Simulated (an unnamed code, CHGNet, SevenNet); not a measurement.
PbI2 (R-3m, No. 166, 6 atoms in the primitive cell; a and c are those of the hexagonal cell, with 18 atoms; start mp-540789): properties by level of theory

| level (code) | lattice parameter a (Å) | lattice parameter c (Å) |
|---|---|---|
| CHGNet 0.3.0 | 4.648 | 47.594 |
| CHGNet-r²SCAN | 4.597 | 44.975 |
| SevenNet-0 | 4.678 | 47.555 |
| PBEsol (unnamed code) | 4.540 | 42.591 |
| PBE-D3(BJ) (unnamed code) | 4.553 | 42.080 |

Caveats: c is much longer than in the density-functional rows because the layers lie further apart, with the same stacking (CHGNet 0.3.0, SevenNet-0); the relaxation could not lower the start's symmetry, so the cell can be a saddle point above a distorted one (CHGNet 0.3.0, CHGNet-r²SCAN, SevenNet-0, PBE-D3(BJ)). The unnamed code's density-functional and Hartree–Fock values are scalar-relativistic unless marked +SOC, with PAW data made under PBE.

Static lattice: no zero-point or thermal effects.

A start named mp-… is a Materials Project structure, which need not be a measured phase.

The unnamed code is a program for electronic structure.
